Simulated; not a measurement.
## What pressure 4.2 GPa does to PbI2

The reference is PbI$_{2}$ in the CdI2 type structure (space group P-3m1, No. 164; a = 4.560 Å, c = 7.054 Å).

Modification: cell and atoms relaxed at a pressure of 4.2 GPa.

Computed with r2SCAN+rVV10, PAW, 500 eV (no spin-orbit coupling). Settings: 8×8×5 k-points, 0.05 eV Fermi–Dirac smearing.

```json
[
 {"quantity": "volume per atom", "base": "42.34 Å³", "changed": "35.89 Å³", "shift": "-6.45 Å³"},
 {"quantity": "density", "base": "6.03 g/cm³", "changed": "7.11 g/cm³", "shift": "+1.08 g/cm³"},
 {"quantity": "lattice parameter a", "base": "4.560 Å", "changed": "4.299 Å", "shift": "-0.261 Å"},
 {"quantity": "c/a ratio", "base": "1.547", "changed": "1.565", "shift": "+0.018"},
 {"quantity": "shortest interatomic distance", "base": "3.236 Å", "changed": "3.151 Å", "shift": "-0.085 Å"},
 {"quantity": "enthalpy H = E + PV relative to the base's energy", "base": "–", "changed": "+1.01 eV/atom", "shift": "–"},
 {"quantity": "band gap", "base": "2.58 eV", "changed": "2.29 eV", "shift": "-0.29 eV"},
 {"quantity": "gap character", "base": "direct at A", "changed": "direct at A", "shift": "–"},
 {"quantity": "width of the top valence band", "base": "0.92 eV", "changed": "1.89 eV", "shift": "+0.97 eV"},
 {"quantity": "electron mass", "base": "1.3 mₑ along k, 0.24 mₑ across (at A)", "changed": "0.75 mₑ along k, 0.21 mₑ across (at A)", "shift": "–"},
 {"quantity": "hole mass", "base": "0.61 mₑ along k, 1.0 mₑ across (at A)", "changed": "0.35 mₑ along k, 0.30 mₑ across (at A)", "shift": "–"}
]
```

Final structure:

```xyz
3
Lattice="4.2992 0.0000 0.0000 -2.1496 3.7232 0.0000 0.0000 0.0000 6.7266" Properties=species:S:1:pos:R:3 pbc="T T T"
Pb     0.0000     0.0000     0.0000
I      0.0000     2.4821     1.9409
I      2.1496     1.2411     4.7857
```

With I and Pb present, leaving out spin-orbit coupling can change the band edges. Load acts through the strain it causes; cell and atoms are relaxed under it. Effective masses come from finite differences of ±0.01 Å⁻¹. Along k means along the line from Γ to the band edge. Stability against distortions was not tested.
